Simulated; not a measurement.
The slab is alpha-Al2O3(0001), fully hydroxylated, (sqrt3 x sqrt3)R30 cell, 3 oxygen layers, lowest OH layer fixed; cell 8.3 x 8.3 Å at 120°; about 4 Å thick over the host's atoms, 18 atoms held. Method: PBE-D3(BJ) (plane waves to 420 eV, PAW). k mesh 1 x 1 x 1. The slab states were run without spin polarisation. No Hubbard U. A thicker slab, a larger cell or a denser mesh can move such energies by a tenth of an eV or more. No zero-point or entropy terms are included. Each state was relaxed from one prepared geometry.

End state of this step: the surface fragment of TiCl4 exchanges a second ligand with a neighbouring O-H group. Atoms near the product:

```csv
atom,x (Å),y (Å),z (Å)
O(0),0.764,1.260,6.185
O(1),-1.893,2.764,6.315
O(5),-1.576,0.055,6.172
H(48),0.319,2.115,6.321
H(49),-1.090,2.201,9.326
H(53),-1.290,0.296,7.073
H(54),-1.609,5.116,7.084
H(56),0.747,-1.193,7.090
Ti(a0),-3.329,3.061,7.443
Cl(a2),-0.776,0.926,9.326
Cl(a3),-4.961,2.277,8.879
Cl(a4),-2.107,4.180,9.049
```

**Question.** What energy does it take to move HCl into the gas, one a cell, with the surface relaxed behind it, and what are its closest contacts before it leaves?

**Answer.** 0.40 eV. Its closest contacts to the rest of the cell: H(49)...Cl(a4) 2.24 Å, Cl(a2)...H(53) 2.40 Å, H(49)...H(53) 2.96 Å.
